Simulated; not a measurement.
Start from RuSi (space group P2_13, No. 198; a = 4.7361 Å).

(Cell as relaxed with PBE.)

Levels (PAW, earlier PAW set): PBE (420 eV, without spin-orbit coupling); r2SCAN (500 eV, no SOC).

Each level relaxes its own structure.

| quantity | PBE | r2SCAN |
|---|---|---|
| volume per atom | 13.28 Å³ | (withheld) |
| lattice parameter a | 4.736 Å | (withheld) |
| band gap | 0.23 eV | (withheld) |
| gap character | indirect, Γ–X (40 % along) → k = (0, 0.200, 0.300) in the run's primitive reciprocal basis | (withheld) |

What does r2SCAN give?


- volume per atom, r2SCAN: 13.03 Å³
- lattice parameter a, r2SCAN: 4.706 Å
- band gap, r2SCAN: 0.31 eV
- gap character, r2SCAN: indirect, Γ–X (40 % along) → k = (0, 0.200, 0.300) in the run's primitive reciprocal basis

PBE's volume per atom lies 0.25 Å³ above r2SCAN's (1.9 %); PBE's lattice parameter a lies 0.030 Å above r2SCAN's (0.6 %); PBE's band gap lies 0.074 eV below r2SCAN's; both place the band edges at the same k-points of the mesh. Neither level is exact; r2SCAN is the comparison here, not a measurement.

Stability against distortions was not tested. A zero or small gap of RuSi can be the functional's error rather than a property of the material.
